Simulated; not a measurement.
# HgS: response to strain

Start from HgS (space group P3_221, No. 154; a = 4.4667 Å, c = 9.7591 Å; made of chains). Axes: x lies along a and z along c of the hexagonal cell.

Strains are applied to the cell and any free atomic positions relax; under biaxial strain the out-of-plane vector relaxes too.

Calculations: unnamed code, PBE, PAW, cutoff 420 eV, no spin-orbit coupling, earlier PAW set.

Notes on the quantities. pressure: mean of the normal stresses, compression positive.

| variant | pressure | band gap | smallest direct gap | electron mass |
|---|---|---|---|---|
| base | 0.00 GPa | 1.83 eV | 1.87 eV | 0.43 mₑ along c, 1.2 mₑ across (at Γ) |
| biaxial strain −1.69 %, plane normal [001], relaxed out of plane | 0.18 GPa | 1.73 eV | 1.77 eV | 0.42 mₑ out of plane, 1.2 mₑ in plane (at Γ) |
| biaxial strain +0.64 %, plane normal [001], relaxed out of plane | -0.06 GPa | 1.86 eV | 1.90 eV | 0.43 mₑ out of plane, 1.2 mₑ in plane (at Γ) |
| isotropic strain −3.81 % | 1.49 GPa | 1.50 eV | 1.53 eV | 0.42 mₑ along c, 1.2 mₑ across (at Γ) |
| isotropic strain −0.56 % | 0.15 GPa | 1.79 eV | 1.83 eV | 0.43 mₑ along c, 1.2 mₑ across (at Γ) |
| tensor shear ε_xy = +0.68 % | 0.00 GPa | 1.83 eV | 1.87 eV | 0.43 mₑ along z, 1.2 mₑ across (at Γ) |

Spin-orbit coupling, missing from the scalar runs, can matter with Hg. Effective masses come from finite differences of ±0.01 Å⁻¹. Stability against distortions was not tested. No dispersion term is included, though the crystal is made of layers, chains or molecules, so its spacings can come out too wide.
